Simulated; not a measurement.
Take a 24-atom supercell of MgO in the rock salt structure (space group Fm-3m, No. 225; a = 4.214 Å) at its relaxed geometry as the base.

Computed with PBEsol, PAW, 420 eV (scalar-relativistic without spin-orbit coupling).

For the base:

Gap of the supercell: 4.62 eV

Now apply this change: a neutral Mg interstitial (started 1.82 Å from the nearest host atom), atoms relaxed at fixed cell, starting from a slightly rattled geometry.

Q: Predict the new final site of the added atom.

A: The final site of the added atom comes out as 4 O at 1.84–2.59 Å.

Q: What happens to the largest displacement of a host atom from its site in the perfect cell?

A: The largest displacement of a host atom from its site in the perfect cell comes out as 1.08 Å.

Q: How does this affect the gap of the supercell?

A: The gap of the supercell decreases by 3.78 eV to 0.84 eV.

In so small a cell the defect repeats every few ångströms: this is an ordered compound, not a dilute defect. Seeded moments were not kept for Mg interstitial (started 1.82 Å from the nearest host atom). The defect cell is spin-polarised and ends with 0.0 μB.
